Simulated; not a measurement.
Base system: GaAs in the zinc blende structure (space group F-43m, No. 216; a = 5.7461 Å). Axes: x, y, z lie along the cube axes.

Modification: biaxial strain +3.33 %, plane normal [111], relaxed out of plane (Cartesian); in-plane vectors clamped, the third vector and the atoms free.

Levels (PAW, earlier PAW set): PBE (420 eV, no spin-orbit coupling); r2SCAN (500 eV, no spin-orbit coupling); HSE06 (420 eV, no SOC); PBE+SOC (420 eV, noncollinear with spin-orbit coupling); HSE06+SOC (420 eV, noncollinear with spin-orbit coupling).

One geometry, relaxed with PBE, under each level:

| level | band gap | lowest conduction level above the VBM at special points | pressure |
|---|---|---|---|
| PBE | 0.08 eV | Γ 0.08 eV; T 0.25 eV; L 0.74 eV; F 1.34 eV | -2.74 GPa |
| r2SCAN | 0.18 eV | Γ 0.18 eV; T 0.55 eV; L 1.08 eV; F 1.59 eV | -5.42 GPa |
| HSE06 | 0.44 eV | Γ 0.44 eV; T 0.89 eV; L 1.42 eV | – |
| PBE+SOC | 0.06 eV | Γ 0.06 eV; T 0.18 eV; L 0.67 eV; F 1.27 eV | -2.74 GPa |
| HSE06+SOC | … | … | – |

### Question
Give the withheld HSE06+SOC results.

### Answer

- HSE06+SOC, band gap: 0.37 eV
- HSE06+SOC, lowest conduction level above the VBM at special points: Γ 0.37 eV; T 0.82 eV; L 1.35 eV

Single points use the geometry relaxed with PBE. Their cutoffs differ, which shifts pressures a little. HSE06 was sampled on its mesh, a few special points and the semilocal edge points, so its gap is an upper bound. Differences between runs with and without spin-orbit coupling are approximate. Whether these cells are dynamically stable was not tested. The small gap belongs to this stretched cell, not to unstrained GaAs, and changes with the level of theory. k-point labels follow each cell's own Brillouin zone.
